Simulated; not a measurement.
The reference is TiC in the rock salt structure (space group Fm-3m, No. 225; a = 4.3327 Å; relaxed with 0.1 eV smearing). Axes: x, y, z lie along the cube axes.

The values are results of PBE, without spin-orbit coupling, earlier PAW set, not measurements.

Base values:

* **Pressure**: 0.0 GPa

Perturbation: biaxial strain +0.21 %, plane normal [001], relaxed out of plane (Cartesian); in-plane vectors clamped, the third vector and the atoms free.

Problem. How does this affect the out-of-plane strain?

Solution. The out-of-plane strain is -0.10 %.

Problem. How does this affect the pressure?

Solution. The pressure (mean of the normal stresses, compression positive) goes from zero to -0.8 GPa.

No phonon test of stability was made. All final runs are without spin polarisation.
